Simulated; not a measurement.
**TiGe2 under a change: Sn on a Ge site**

The parent structure is a 12-atom supercell of TiGe$_{2}$ (space group Fddd, No. 70; a = 5.073 Å, b = 8.662 Å, c = 8.826 Å) at its relaxed geometry.

One thing is altered: a neutral Sn on a Ge site, atoms relaxed at fixed cell, starting from a slightly rattled geometry.

Level of theory: plane-wave PAW DFT at the PBE level (unnamed code 420 eV), spin-orbit coupling left out, earlier PAW set. Γ-centred 6×7×6 mesh, Fermi–Dirac width 0.05 eV.

| quantity | base | changed | shift |
|---|---|---|---|
| largest displacement of a host atom from its site in the perfect cell | – | 0.09 Å | – |

Final structure:

```
Ti4SnGe7
1.0
    0.00000     4.33097     4.41278
    5.07314     0.00000     0.00000
    0.00000     4.33097    -4.41278
Ti Sn Ge
4 1 7
Direct
  0.50734   0.75092   0.00619
  0.99471   0.25084   0.49351
  0.98911   0.51003   0.00192
  0.50316   0.99165   0.48816
  0.33405   0.25098   0.83287
  0.83037   0.75085   0.32915
  0.67431   0.25090   0.17339
  0.16576   0.75096   0.66472
  0.67689   0.51429   0.66488
  0.16602   0.98750   0.17556
  0.33008   0.49456   0.32947
  0.83064   0.00754   0.82904
```

The cell is small, so the values are those of an ordered compound at a high defect concentration; dilute-limit values will differ. All final runs are without spin polarisation. The defect cell is not spin-polarised.
